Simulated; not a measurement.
Cell and atoms of amorphous In24O38Ti:

```
CELL_PARAMETERS angstrom
      9.53451    -0.16654     0.00506
     -0.16654     9.85441    -0.03312
      0.00506    -0.03312     9.47089
ATOMIC_POSITIONS crystal
  In 0.93635 0.92775 0.10654
  In 0.85433 0.86326 0.45412
  In 0.27756 0.22855 0.84152
  In 0.54624 0.99739 0.31365
  In 0.29231 0.42857 0.48917
  In 0.35385 0.89731 0.99230
  In 0.81715 0.73579 0.77757
  In 0.20600 0.78105 0.26637
  In 0.93623 0.28431 0.98531
  In 0.56787 0.23431 0.59045
  In 0.19369 0.70519 0.64689
  In 0.92974 0.55581 0.26810
  In 0.90456 0.46221 0.60777
  In 0.62921 0.70951 0.07803
  In 0.50744 0.90045 0.66385
  In 0.60000 0.60725 0.46741
  In 0.91806 0.09736 0.70974
  In 0.48319 0.53323 0.78688
  In 0.60343 0.37317 0.21019
  In 0.64721 0.09239 0.95193
  In 0.34762 0.50800 0.11307
  In 0.19859 0.05982 0.51288
  In 0.86163 0.18111 0.32350
  In 0.08330 0.62022 0.97703
  O  0.32070 0.01375 0.21609
  O  0.39985 0.72712 0.14430
  O  0.87443 0.06844 0.93693
  O  0.83457 0.75989 0.00200
  O  0.32091 0.84098 0.77403
  O  0.64860 0.43826 0.63096
  O  0.80949 0.65247 0.54799
  O  0.91134 0.30823 0.75986
  O  0.63010 0.20716 0.37093
  O  0.92647 0.48474 0.05375
  O  0.88400 0.38429 0.39165
  O  0.39070 0.29472 0.14184
  O  0.96421 0.07935 0.48654
  O  0.59797 0.73759 0.80456
  O  0.90858 0.89003 0.66741
  O  0.55564 0.50961 0.00458
  O  0.60428 0.83471 0.46604
  O  0.03688 0.11123 0.19688
  O  0.00970 0.63140 0.76994
  O  0.38448 0.33412 0.68053
  O  0.42762 0.08890 0.90330
  O  0.22614 0.24236 0.38263
  O  0.13791 0.83134 0.04698
  O  0.20674 0.84741 0.47534
  O  0.45202 0.48200 0.34137
  O  0.70183 0.58381 0.25568
  O  0.73517 0.24551 0.09594
  O  0.66296 0.08028 0.71758
  O  0.57360 0.92803 0.08235
  O  0.14521 0.11015 0.71785
  O  0.11134 0.53208 0.52638
  O  0.39898 0.61181 0.59465
  O  0.15586 0.26255 0.01615
  O  0.77746 0.97821 0.27528
  O  0.15681 0.57290 0.20764
  O  0.27493 0.53086 0.89974
  O  0.97244 0.77277 0.28863
  O  0.43089 0.05646 0.52223
  Ti 0.23425 0.18128 0.19587
```

Methods: PBE, scalar-relativistic without spin-orbit coupling; r2SCAN, scalar-relativistic without spin-orbit coupling; HSE06, scalar-relativistic without spin-orbit coupling. Neutral PBE cell, which sets geometry, pressure and energy: sampling: a 2×2×2 Γ-centred mesh; Fermi-Dirac width 0.02 eV; no spin polarisation. Exact exchange is cut at the faces of this 9 Å cell, which leaves hybrid gaps a finite-size error.

It comes from a melt-quench run on a machine-learned potential (CHGNet), relaxed afterwards by DFT. O atoms were pushed apart during the dynamics, to hinder bonds among them. The hot cell started wider than the set density and was brought back towards it in steps. It is the lowest in DFT energy of 2 quenches. It is a model cell: composition and starting density were chosen by hand, and all elements were melted together. No dispersion term was used. Cooling ran many orders faster than in experiment, which tends to leave more defects and strain. Values belong to this one cell and scatter from quench to quench. The volume was held where the preparation left it and the shape relaxed.

Question: Give the pressure, the energy against reference phases and the spacing of the highest filled and lowest empty levels.

Answer: 
```yaml
Pressure on a 2×2×2 Γ-centred mesh: -1.52 GPa
Largest force and stress component on that mesh (the relaxation ran on the zone centre alone): 0.09 eV/Å and 1.6 GPa
Energy relative to bixbyite In2O3 + anatase TiO2 (lowest mix at this level among the phases computed, not always the ambient ones): 0.159 eV/atom
Level gap on a 2×2×2 Γ-centred mesh (PBE): 0.44 eV
Level gap at the zone centre (PBE): 0.50 eV
Level gap at the zone centre (r2SCAN): 0.97 eV
Level gap at the zone centre (HSE06): 1.95 eV
Distance between the nearest levels spread over more than a fifth of the atoms or a third of the atoms of their main element (six at least) (PBE, zone centre): 0.62 eV
```

Question: At PBE and the zone centre, how localised are the states just below and above the Fermi level (participation number: the atoms over which a state spreads)?

Answer: The highest filled state is spread over 8.8 atoms' worth, largest on O29, with weights by element (charge in smoothed Voronoi cells) O 0.95, In 0.04, Ti 0.01. The lowest empty state is spread over 59.8 atoms' worth, largest on In4, with weights by element (charge in smoothed Voronoi cells) O 0.55, In 0.45, Ti 0.01.

At PBE the levels at the filled edge of the gap are localised (band-tail or defect states).

Cut-offs for bonds: In-In 3.12 Å, In-O 2.68 Å, In-Ti 3.12 Å, O-O 1.58 Å, O-Ti 2.49 Å, Ti-Ti 3.12 Å. Two cations that share two anions don't count as bonded, nor two that share one unless they lie closer than In-In 3.04 Å, In-Ti 3.04 Å, Ti-Ti 3.04 Å.

Added carriers, by PBE, scalar-relativistic without spin-orbit coupling on the zone centre alone. Charged cells keep the cell fixed and stand in a uniform background, with no image correction, at a width of 0.01 eV; where the count is odd the moment is locked at 1 μB, unless the neutral cell bore moments. Each starts from the undistorted neutral geometry alone. PBE's self-interaction favours spread-out carriers, so it can miss traps that a hybrid finds.

Question: What happens at PBE when the cell takes an extra electron and the atoms relax?

Answer: Relaxation lowers the charged cell by 0.01 eV. The largest moves are O44 0.01 Å, In3 0.01 Å, In5 0.01 Å, O36 0.01 Å. The level that holds the added charge spreads over 59.8 atoms' worth, most on In4 (weight 0.03): a carrier spread over the cell. No bond crosses its cut-off with a change of over 0.15 Å (metal-metal contacts aside). Made neutral again at that geometry, the cell lies +0.01 eV from the neutral start (a closed shell was imposed there, with levels 0.48 eV apart, so this is an upper bound).

Question: What happens at PBE when the cell takes a hole and the atoms relax?

Answer: Relaxation lowers the charged cell by 0.22 eV. The largest moves are O60 0.46 Å, O57 0.30 Å, In3 0.24 Å, O45 0.16 Å. The level that was emptied spreads over 4.0 atoms' worth, most on O42 (weight 0.40): a localised (trapped) carrier, which neighbours of that atom can share. Bonds formed: In3-O60. Made neutral again at that geometry, the cell lies +0.45 eV from the neutral start (a closed shell was imposed there, with levels 0.04 eV apart, so this is an upper bound).
